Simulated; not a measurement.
Response to strain in CaO

Take CaO in the rock salt structure (space group Fm-3m, No. 225; a = 4.7671 Å) as the base.

Strains are applied to the cell and any free atomic positions relax.

The values are results of PBEsol (plane waves to 420 eV, PAW, without spin-orbit coupling), not measurements.

```tsv
isotropic strain (%)	pressure (GPa)
-2.5	10.4
-2	8.0
-1	3.7
-0.5	1.8
0	0.0
0.5	-1.7
1	-3.2
1.5	?
3	-8.4
```

**Question.** Fit P = P₀ − Bδ + Cδ² with δ = (1 + ε)³ − 1 to the rows shown and predict the withheld row.

**Answer.** Least squares on the printed values gives P₀ = 0.0 GPa, B = 119 GPa, C = 307 GPa (largest residual 0.1 GPa); this predicts -4.8 GPa, and the run gives -4.7 GPa, in agreement.

No phonon test of stability was made.

The program is a quantum-chemistry and plane-wave code.
